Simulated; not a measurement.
Point defect Ta on the Ti site in rock-salt TiC

Method: PBE, PAW (plane waves to 420 eV). Details: 64-site cell; 4×4×4 shifted k-points; start: the Ti site; no spin–orbit coupling; no Hubbard U; not converged in cell size; the relaxation kept the symmetry of the starting site.

Neighbours after relaxation, in Å: of the Ta atom: C 2.18, C 2.18, C 2.18, C 2.18, C 2.18, C 2.18.

Formation energies E_f are those of the neutral cell. Chemical conditions: C-rich (Δμ(Ti) = -1.66 eV, Δμ(Ta) = -1.19 eV, bounded by rock-salt TaC; only phases computed here count, gases as isolated molecules at 0 K); Ti-rich (Δμ(Ti) = -0.33 eV, Δμ(Ta) = -0.26 eV, bounded by Ti2C (Fd-3m), Ta2C (P-3m1); only phases computed here count, gases as isolated molecules at 0 K). Reference phases: Ta: bcc Ta, Ti: hcp Ti.

```csv
charge,moment (μB),point group,largest move off a lattice site (Å),"E_f, C-rich (eV)","E_f, Ti-rich (eV)"
0,not spin-polarised,Oh,0.015,-0.64,-0.24
```

Point groups are those of the whole cell at tolerances of 0.03 and 0.1 Å ("near" where only the looser one holds); none is given for unsettled states.

All states together cost roughly 4 core-minutes.
